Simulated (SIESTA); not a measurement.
SIESTA run on ScSi₂Ni₂ (I4mm, 5 atoms in the cell): self-consistent single point.

Level of theory: GGA PBEsol, numerical atomic orbitals TZDP, PseudoDojo PBEsol standard norm-conserving potentials (rewritten from UPF to PSML) run with SIESTA.

The change in words: lattice scaled by 0.98; PAO.BasisSize: DZP → TZDP. Reference geometry:
```
Sc(SiNi)2
1.0
   -1.89698     1.89698     4.73090
    1.89698    -1.89698     4.73090
    1.89698     1.89698    -4.73090
Sc Si Ni
1 2 2
Direct
  0.00528   0.00528   0.00000
  0.62206   0.62206   0.00000
  0.37794   0.37794   0.00000
  0.25000   0.75000   0.50000
  0.75000   0.25000   0.50000
```

Reference input (self-consistent single point, DFT, GGA PBEsol, numerical atomic orbitals DZP, PseudoDojo PBEsol standard norm-conserving potentials (rewritten from UPF to PSML)): XC.functional = GGA; XC.authors = PBEsol; potentials = PseudoDojo PBEsol standard; PAO.BasisSize = DZP; PAO.EnergyShift = 0.005 Ry; MeshCutoff = 300 Ry; kgrid.MonkhorstPack = 4 4 4; OccupationFunction = FD; ElectronicTemperature = 100 meV; MaxSCFIterations = 150; SCF.Mixer.Method = Pulay; SCF.Mixer.Weight = 0.25. This run's input differs from it in these lines:

```diff
@@ -11,7 +11,7 @@
 %endblock ChemicalSpeciesLabel
-LatticeConstant              5.438616 Ang
+LatticeConstant              5.329843 Ang
 %block LatticeVectors
-    -0.348798665    0.348798665    0.869872960
-     0.348798665   -0.348798665    0.869872960
-     0.348798665    0.348798665   -0.869872960
+    -0.348798642    0.348798642    0.869873090
+     0.348798642   -0.348798642    0.869873090
+     0.348798642    0.348798642   -0.869873090
 %endblock LatticeVectors
@@ -19,7 +19,7 @@
 %block AtomicCoordinatesAndAtomicSpecies
-    -0.000000000    0.000000000    0.049996204  1
-    -0.000000000    0.000000000    5.885813529  2
-     0.000000000   -0.000000000    3.575996471  2
-     1.896982000    0.000000000    2.365452500  3
-    -0.000000000    1.896982000    2.365452500  3
+    -0.000000000    0.000000000    0.048996281  1
+    -0.000000000    0.000000000    5.768097382  2
+     0.000000000   -0.000000000    3.504476618  2
+     1.859042000    0.000000000    2.318143500  3
+     0.000000000    1.859042000    2.318143500  3
 %endblock AtomicCoordinatesAndAtomicSpecies
@@ -28,3 +28,3 @@
 XC.authors                   PBEsol
-PAO.BasisSize                DZP
+PAO.BasisSize                TZDP
 PAO.EnergyShift              0.005 Ry
```

Output (repeated stretches shortened):

```
reinit: Reading from file input.fdf

reinit: System Name: Sc(SiNi)2
reinit: System Label: siesta

[...]

POLgen: Polarization orbital for state 3p
Split-norm parameter is too small, (degenerate 2nd zeta):   0.150000
stopping program

Stopping Program from Node:    0
Stopping Program from Node:    0
```

The program stopped before any SCF iteration, while it built the basis of Si: TZDP asks for a second polarization orbital, which could not be split off at a split norm of 0.15. The change of basis size caused this, not the scaled lattice. 

The starting cell comes from a database of computed structures (which also holds hypothetical and non-ambient phases and stackings), without a prior relaxation at this level. Its lattice was rescaled by up to half a per cent. One atom was moved a little off its site on purpose. For this run, on top of that: lattice scaled by 0.98.
